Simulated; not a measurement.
Cell of (ZnS)16/(ZnSe)4 zinc blende (001) superlattice on ZnSe, with its geometry taken from a PBE run:

```
CELL_PARAMETERS angstrom
      4.05397     0.00000     0.00000
      0.00000     4.05397     0.00000
      0.00000     0.00000    52.23822
ATOMIC_POSITIONS crystal
  Zn 0.00000 0.00000 0.00196
  S  0.50000 0.00000 0.02642
  Zn 0.50000 0.50000 0.05081
  S  0.00000 0.50000 0.07517
  Zn 0.00000 0.00000 0.09954
  S  0.50000 0.00000 0.12393
  Zn 0.50000 0.50000 0.14833
  S  0.00000 0.50000 0.17273
  Zn 0.00000 0.00000 0.19714
  S  0.50000 0.00000 0.22156
  Zn 0.50000 0.50000 0.24599
  S  0.00000 0.50000 0.27042
  Zn 0.00000 0.00000 0.29485
  S  0.50000 0.00000 0.31929
  Zn 0.50000 0.50000 0.34373
  S  0.00000 0.50000 0.36818
  Zn 0.00000 0.00000 0.39262
  S  0.50000 0.00000 0.41707
  Zn 0.50000 0.50000 0.44151
  S  0.00000 0.50000 0.46595
  Zn 0.00000 0.00000 0.49039
  S  0.50000 0.00000 0.51482
  Zn 0.50000 0.50000 0.53926
  S  0.00000 0.50000 0.56368
  Zn 0.00000 0.00000 0.58810
  S  0.50000 0.00000 0.61251
  Zn 0.50000 0.50000 0.63692
  S  0.00000 0.50000 0.66131
  Zn 0.00000 0.00000 0.68570
  S  0.50000 0.00000 0.71007
  Zn 0.50000 0.50000 0.73443
  S  0.00000 0.50000 0.75882
  Zn 0.00000 0.00000 0.78328
  Se 0.50000 0.00000 0.81059
  Zn 0.50000 0.50000 0.83790
  Se 0.00000 0.50000 0.86527
  Zn 0.00000 0.00000 0.89262
  Se 0.50000 0.00000 0.91998
  Zn 0.50000 0.50000 0.94734
  Se 0.00000 0.50000 0.97465
```

The numbers are results of r2SCAN (plane waves to 500 eV, PAW), not measurements. Scalar-relativistic, without spin–orbit coupling. Its k-point mesh 6×6×1, Fermi–Dirac width 0.01 eV.

Q: Give the plane-averaged electrostatic potential energy of an electron along the normal (the smooth PAW potential), about its mean over the cell. Single points 0.8 to 1.0 Å apart will do; they are too sparse to trace the oscillation from one atomic plane to the next, so slow beats between them are an effect of the sampling.

A: (z (Å), V (eV)): (0.000, -0.38); (0.816, -0.04); (1.768, -0.26); (2.585, -0.47); (3.537, -0.26); (4.353, -0.22); (5.305, -0.44); (6.122, -0.28); (7.074, 0.01); (7.890, -0.39); (8.842, -0.45); (9.659, 0.07); (10.611, -0.06); (11.427, -0.47); (12.379, 0.18); (13.196, 0.01); (14.148, -0.51); (14.964, 0.16); (15.916, 0.20); (16.733, -0.50); (17.685, -0.14); (18.501, 0.19); (19.453, -0.40); (20.270, -0.21); (21.222, -0.02); (22.038, -0.37); (22.990, -0.46); (23.806, -0.07); (24.759, -0.20); (25.575, -0.48); (26.527, -0.25); (27.343, -0.17); (28.296, -0.41); (29.112, -0.29); (30.064, 0.05); (30.880, -0.37); (31.833, -0.46); (32.649, 0.09); (33.601, -0.03); (34.417, -0.49); (35.370, 0.15); (36.186, 0.03); (37.138, -0.52); (37.954, 0.10); (38.907, 0.16); (39.723, -0.52); (40.675, -0.22); (41.491, 0.65); (42.444, 1.42); (43.260, 0.58); (44.212, 0.47); (45.028, 1.39); (45.981, 0.71); (46.797, -0.26); (47.749, 1.33); (48.565, 1.15); (49.517, -0.44); (50.334, 1.00); (51.286, 1.30); (52.102, -0.09)
